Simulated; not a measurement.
## Convergence test for Ge3N4 (P6_3/m, 14 atoms in the cell)

```xyz
14
Lattice="8.1322 0.0000 0.0000 -4.0661 7.0427 0.0000 0.0000 0.0000 3.1147" Properties=species:S:1:pos:R:3 pbc="T T T"
Ge     5.7854     1.6584     2.3360
Ge    -1.7192     5.3843     0.7787
Ge     1.4564     5.8395     0.7787
Ge     2.6097     1.2033     2.3360
Ge     3.8033     4.1811     2.3360
Ge     0.2628     2.8617     0.7787
N      4.0661     2.3476     2.3360
N      0.0000     4.6952     0.7787
N      1.4904     6.8506     2.3360
N      2.5757     0.1921     0.7787
N      2.9446     4.7160     0.7787
N      1.1215     2.3267     2.3360
N     -2.6119     4.9081     2.3360
N      6.6780     2.1346     0.7787
```

Method: HSE06, PAW files made with PBE (plane waves).

The starting cell comes from a database of computed structures (which also holds hypothetical and non-ambient phases and stackings), without a prior relaxation at this level. Its lattice was rescaled by a random factor within 2.5 % of one. In the base run, with a pressure of about -7 GPa the cell is away from its equilibrium volume at this level. The program's pressure includes its estimate of the finite-basis (Pulay) stress.

Held fixed: basis.ecutwfc = 420 eV; hamiltonian.xc = hse06; hamiltonian.pseudopotentials = {kind: paw} (the program's default PAW files); scf.occupations.method = gaussian; scf.occupations.width = 0.05 eV.

F is the free energy of the 14-atom cell; only its differences between rows carry meaning.

The series runs over kpoints.mp_grid.grid = 1 1 2; 1 1 3; 2 2 3; 2 2 4.

Problem. From which setting on does the gap on the mesh stay within 0.05 eV of the last one?

Solution. From kpoints.mp_grid.grid = 2 2 3 on; the one before it is off by 0.068 eV. Only the last setting checks this, so the series should go further.

Problem. From which setting on does the pressure stay within 0.1 GPa of the last one?

Solution. From kpoints.mp_grid.grid = 2 2 3 on; the one before it is off by about 0.6 GPa. Only the last setting checks this, so the series should go further.

```
kpoints.mp_grid.grid    F (eV/cell)  pressure (GPa)  largest force (eV/Å)  gap on the mesh (eV)  k-points  iterations
--------------------  -------------  --------------  --------------------  --------------------  --------  ----------
1 1 2                    -28844.348           -7.25                 0.201                 3.449         2          20
1 1 3                    -28846.285           -7.82                 0.155                 3.379         2          22
2 2 3                    -28846.642           -7.17                 0.126                 3.335         4          23
2 2 4                    -28846.933           -7.23                 0.107                 3.311         6          23
```

Gaps are taken between levels on the mesh.

Keys are those of the program.
